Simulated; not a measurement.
Start of a relaxation of rock-salt TaC (1 1 1) on cubic SrTiO3 (1 1 1) (film strained to the substrate, started from cuts of the bulks and a machine-learned relaxation; slabs Sr5Ti6O15 and C12Ta12, which can lie off the formulas), prepared with a machine-learned potential:

```yaml
crystal:
  lattice:
    - [5.56747, 0.00000, 0.06650]
    - [2.78373, 4.82157, 0.10697]
    - [-0.85243, -0.81358, 23.97180]
  atoms:
    - { symbol: Sr, position: [0.63189, 0.79268, 0.10135] }
    - { symbol: Ti, position: [0.29697, 0.45518, 0.05226] }
    - { symbol: O, position: [0.12559, 0.30089, 0.08937] }
    - { symbol: O, position: [0.14404, 0.78572, 0.09028] }
    - { symbol: O, position: [0.63113, 0.28080, 0.08886] }
    - { symbol: Sr, position: [0.30081, 0.46183, 0.19591] }
    - { symbol: Ti, position: [0.96669, 0.12791, 0.14338] }
    - { symbol: O, position: [0.79803, 0.97251, 0.18525] }
    - { symbol: O, position: [0.80544, 0.46855, 0.18415] }
    - { symbol: O, position: [0.30312, 0.96137, 0.18469] }
    - { symbol: Sr, position: [0.97060, 0.12982, 0.29125] }
    - { symbol: Ti, position: [0.63568, 0.79724, 0.24185] }
    - { symbol: O, position: [0.49005, 0.61727, 0.28109] }
    - { symbol: O, position: [0.45200, 0.13676, 0.28107] }
    - { symbol: O, position: [0.97243, 0.65147, 0.28102] }
    - { symbol: Sr, position: [0.64066, 0.79998, 0.38676] }
    - { symbol: Ti, position: [0.30521, 0.46476, 0.34039] }
    - { symbol: O, position: [0.11021, 0.33134, 0.37733] }
    - { symbol: O, position: [0.16853, 0.80653, 0.37727] }
    - { symbol: O, position: [0.64409, 0.27060, 0.37715] }
    - { symbol: Sr, position: [0.31143, 0.47140, 0.49180] }
    - { symbol: Ti, position: [0.97591, 0.13435, 0.43763] }
    - { symbol: O, position: [0.85186, 0.92409, 0.47265] }
    - { symbol: O, position: [0.76209, 0.48054, 0.47248] }
    - { symbol: O, position: [0.31878, 0.01367, 0.47275] }
    - { symbol: Ti, position: [0.64513, 0.80665, 0.52856] }
    - { symbol: C, position: [0.97121, 0.49129, 0.58079] }
    - { symbol: C, position: [0.64011, 0.13317, 0.58088] }
    - { symbol: C, position: [0.33069, 0.80138, 0.58049] }
    - { symbol: C, position: [0.98540, 0.14998, 0.68445] }
    - { symbol: C, position: [0.65216, 0.81642, 0.68482] }
    - { symbol: C, position: [0.31859, 0.48332, 0.68442] }
    - { symbol: C, position: [0.99097, 0.82482, 0.78977] }
    - { symbol: C, position: [0.65761, 0.49140, 0.78979] }
    - { symbol: C, position: [0.32449, 0.15793, 0.78980] }
    - { symbol: C, position: [0.99595, 0.50023, 0.89607] }
    - { symbol: C, position: [0.66482, 0.16652, 0.89600] }
    - { symbol: C, position: [0.33055, 0.83246, 0.89600] }
    - { symbol: Ta, position: [0.99344, 0.81447, 0.62605] }
    - { symbol: Ta, position: [0.65165, 0.46580, 0.62605] }
    - { symbol: Ta, position: [0.30231, 0.15590, 0.62592] }
    - { symbol: Ta, position: [0.98496, 0.49054, 0.73413] }
    - { symbol: Ta, position: [0.65333, 0.15132, 0.73408] }
    - { symbol: Ta, position: [0.32443, 0.81976, 0.73409] }
    - { symbol: Ta, position: [0.99390, 0.16222, 0.84091] }
    - { symbol: Ta, position: [0.66081, 0.82865, 0.84130] }
    - { symbol: Ta, position: [0.32727, 0.49519, 0.84107] }
    - { symbol: Ta, position: [0.00030, 0.83577, 0.94121] }
    - { symbol: Ta, position: [0.66513, 0.50312, 0.94095] }
    - { symbol: Ta, position: [0.33331, 0.17002, 0.94101] }
```

Method: PBE (plane waves to 420 eV, PAW). Scalar-relativistic, without spin–orbit coupling; the runs are not spin-polarised. Its k-point mesh 6×6×1, Fermi–Dirac width 0.05 eV.

Held fixed: cell quantities a, b, gamma; free forces relaxed under 0.04 eV/Å.

Problem. What does it relax into, and how much energy is released?

Solution. The energy falls by 0.688 eV, and the end has space group P1.

```yaml
crystal:
  lattice:
    - [5.56646, -0.00114, 0.12512]
    - [2.78253, 4.82020, 0.17691]
    - [-0.59777, -0.60886, 23.81046]
  atoms:
    - { symbol: Sr, position: [0.64556, 0.80959, 0.09713] }
    - { symbol: Ti, position: [0.31242, 0.47615, 0.05457] }
    - { symbol: O, position: [0.19452, 0.26215, 0.08615] }
    - { symbol: O, position: [0.09255, 0.81562, 0.08289] }
    - { symbol: O, position: [0.64777, 0.36081, 0.08463] }
    - { symbol: Sr, position: [0.31213, 0.47441, 0.19604] }
    - { symbol: Ti, position: [0.97867, 0.14228, 0.14268] }
    - { symbol: O, position: [0.77677, 0.01124, 0.18135] }
    - { symbol: O, position: [0.84928, 0.47208, 0.18244] }
    - { symbol: O, position: [0.31020, 0.93723, 0.18170] }
    - { symbol: Sr, position: [0.97882, 0.14208, 0.29080] }
    - { symbol: Ti, position: [0.64550, 0.80807, 0.24091] }
    - { symbol: O, position: [0.51159, 0.61165, 0.27975] }
    - { symbol: O, position: [0.44744, 0.14141, 0.27924] }
    - { symbol: O, position: [0.97733, 0.67581, 0.27954] }
    - { symbol: Sr, position: [0.64593, 0.80905, 0.38563] }
    - { symbol: Ti, position: [0.31236, 0.47563, 0.33948] }
    - { symbol: O, position: [0.11332, 0.34166, 0.37675] }
    - { symbol: O, position: [0.17856, 0.80918, 0.37695] }
    - { symbol: O, position: [0.64610, 0.27607, 0.37684] }
    - { symbol: Sr, position: [0.31320, 0.47607, 0.48672] }
    - { symbol: Ti, position: [0.97959, 0.14237, 0.43717] }
    - { symbol: O, position: [0.85074, 0.93154, 0.47220] }
    - { symbol: O, position: [0.76836, 0.48362, 0.47215] }
    - { symbol: O, position: [0.32048, 0.01387, 0.47217] }
    - { symbol: Ti, position: [0.64661, 0.80963, 0.52813] }
    - { symbol: C, position: [0.96472, 0.49739, 0.58039] }
    - { symbol: C, position: [0.64226, 0.12744, 0.58039] }
    - { symbol: C, position: [0.33463, 0.80507, 0.58032] }
    - { symbol: C, position: [0.98114, 0.14406, 0.68316] }
    - { symbol: C, position: [0.64759, 0.81084, 0.68579] }
    - { symbol: C, position: [0.31436, 0.47758, 0.68291] }
    - { symbol: C, position: [0.98197, 0.81266, 0.79061] }
    - { symbol: C, position: [0.64928, 0.47704, 0.79059] }
    - { symbol: C, position: [0.31358, 0.14560, 0.79058] }
    - { symbol: C, position: [0.98365, 0.48309, 0.89954] }
    - { symbol: C, position: [0.64419, 0.14755, 0.89961] }
    - { symbol: C, position: [0.31874, 0.80732, 0.89961] }
    - { symbol: Ta, position: [0.99749, 0.81154, 0.62579] }
    - { symbol: Ta, position: [0.64861, 0.45933, 0.62591] }
    - { symbol: Ta, position: [0.29644, 0.16012, 0.62591] }
    - { symbol: Ta, position: [0.98218, 0.47740, 0.73574] }
    - { symbol: Ta, position: [0.64800, 0.14506, 0.73575] }
    - { symbol: Ta, position: [0.31400, 0.81123, 0.73577] }
    - { symbol: Ta, position: [0.98186, 0.14558, 0.84534] }
    - { symbol: Ta, position: [0.64874, 0.81227, 0.84380] }
    - { symbol: Ta, position: [0.31498, 0.47923, 0.84478] }
    - { symbol: Ta, position: [0.98194, 0.81287, 0.94699] }
    - { symbol: Ta, position: [0.64944, 0.47996, 0.94673] }
    - { symbol: Ta, position: [0.31615, 0.14603, 0.94655] }
```
